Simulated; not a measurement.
```
CELL_PARAMETERS angstrom
      3.97622     0.00000     0.00000
      0.00000     3.97622     0.00000
      0.00000     0.00000    31.48518
ATOMIC_POSITIONS crystal
  Sr 0.00000 0.00000 0.05797
  O  0.50000 0.50000 0.06111
  Ti 0.50000 0.50000 0.12134
  O  0.50000 0.00000 0.12310
  O  0.00000 0.50000 0.12310
  Sr 0.00000 0.00000 0.18397
  O  0.50000 0.50000 0.18491
  Ti 0.50000 0.50000 0.24670
  O  0.50000 0.00000 0.24670
  O  0.00000 0.50000 0.24670
  Sr 0.00000 0.00000 0.30943
  O  0.50000 0.50000 0.30849
  Ti 0.50000 0.50000 0.37206
  O  0.50000 0.00000 0.37030
  O  0.00000 0.50000 0.37030
  Sr 0.00000 0.00000 0.43542
  O  0.50000 0.50000 0.43229
  Ti 0.50000 0.50000 0.49731
  O  0.50000 0.00000 0.49340
  O  0.00000 0.50000 0.49340
  Na 0.00000 0.00000 0.55431
  O  0.50000 0.50000 0.55751
  Nb 0.50000 0.50000 0.62017
  O  0.50000 0.00000 0.62085
  O  0.00000 0.50000 0.62085
  Na 0.00000 0.00000 0.68304
  O  0.50000 0.50000 0.68367
  Nb 0.50000 0.50000 0.74670
  O  0.50000 0.00000 0.74670
  O  0.00000 0.50000 0.74670
  Na 0.00000 0.00000 0.81035
  O  0.50000 0.50000 0.80973
  Nb 0.50000 0.50000 0.87323
  O  0.50000 0.00000 0.87255
  O  0.00000 0.50000 0.87255
  Na 0.00000 0.00000 0.93908
  O  0.50000 0.50000 0.93589
  Ti 0.50000 0.50000 0.99609
  O  0.50000 0.00000 0.00000
  O  0.00000 0.50000 0.00000
```

Calculation: PBE (plane waves to 420 eV, PAW). Scalar-relativistic, without spin–orbit coupling; the runs are not spin-polarised. Its k-point mesh 9×9×1, Fermi–Dirac width 0.05 eV.

Task: This cell holds two materials in layers. Name them, and give its gap.

Result: A (001) superlattice of 4 unit cells of SrTiO3 and 4 of NaNbO3 (both in the cubic perovskite type), in-plane lattice that of NaNbO3; the last plane of NaNbO3 is replaced by that of SrTiO3, so both interfaces are alike; the cell holds Sr4O24Ti5Na4Nb3 (NaNbO3 held in this type, which need not be the stable form; untilted and non-polar, as the cell's symmetry holds it, where a distortion can lie lower).
| Quantity | Result |
|---|---|
| strain of bulk SrTiO3 held on this lattice, in plane and along the normal | +1.01 %, then -0.62 % |
| PBE gap of the superlattice by band count | none: it is metallic, since Ti in place of one Nb leaves the cell one electron short of filled oxygen bands (a hole-doped cell, not a closing of the gap between the two materials' bands) |
| band offsets | not given, since the middle of a layer isn't like its bulk (the averaged potential bends, or planes rumple or pair) |
